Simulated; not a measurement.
# How a calculation on a sheet of TiS2 (3 atoms in the cell) responds to its settings

```yaml
crystal:
  lattice:
    - [3.39088, 0.00000, 0.00000]
    - [-1.69544, 2.93659, 0.00000]
    - [0.00000, 0.00000, 16.78371]
  atoms:
    - { symbol: Ti, position: [0.00000, 0.00000, 0.50000] }
    - { symbol: S, position: [0.33333, 0.66667, 0.58293] }
    - { symbol: S, position: [0.66667, 0.33333, 0.41707] }
```

Base run A: PBE, self-consistent single point.

Its settings: basis.ecutwfc = 30.9 Ry; kpoints.mp_grid.grid = 9 9 1; hamiltonian.xc = pbe; hamiltonian.pseudopotentials = {kind: paw} (the program's default PAW files); scf.occupations.method = cold; scf.occupations.width = 0.0073 Ry.

The starting cell was generated: these elements placed on a structure prototype, without a prior relaxation; it need not be a known phase or ordering of this composition. Its lattice was rescaled in the plane by a random factor within 2.5 % of one. Spin polarisation is off, so a magnetic state, if there is one, cannot be reached.

ΔF is the free energy per atom less that of run A. 

Run A gave: largest force (eV/Å) 0.474; TS (meV/atom) 0.7.

Runs:
- B: scf.occupations.method, scf.occupations.width = gaussian, 0.0073 Ry
- C: scf.occupations.method, scf.occupations.width = gaussian, 0.0147 Ry
- D: scf.occupations.method, scf.occupations.width = fermi_dirac, 0.0073 Ry
- E: scf.occupations.method, scf.occupations.width = fermi_dirac, 0.022 Ry
- F: scf.occupations.method, scf.occupations.width = methfessel_paxton, 0.0147 Ry
- G: scf.occupations.method, scf.occupations.width = methfessel_paxton, 0.022 Ry
- H: scf.occupations.method, scf.occupations.width = cold, 0.022 Ry

**Question.** What does run H change against A?

**Answer.** The free energy goes down by 1.7 meV/atom and the largest force goes from 0.474 to 0.485 eV/Å.

**Question.** What does run E change against A?

**Answer.** The free energy goes down by 33.8 meV/atom and the largest force goes from 0.474 to 0.542 eV/Å.

| run | ΔF (meV/atom) | largest force (eV/Å) | TS (meV/atom) |
|---|---|---|---|
| A | 0.00 | 0.474 | 0.7 |
| B | -0.41 | 0.479 | 1.2 |
| C | -1.82 | 0.491 | 3.1 |
| D | -2.8 | 0.494 | 4.9 |
| E | -33.8 | 0.542 | 94.8 |
| F | 0.04 | 0.482 | 0.4 |
| G | 0.11 | 0.490 | -1.5 |
| H | -1.68 | 0.485 | 1.0 |

Keys are those of the program.
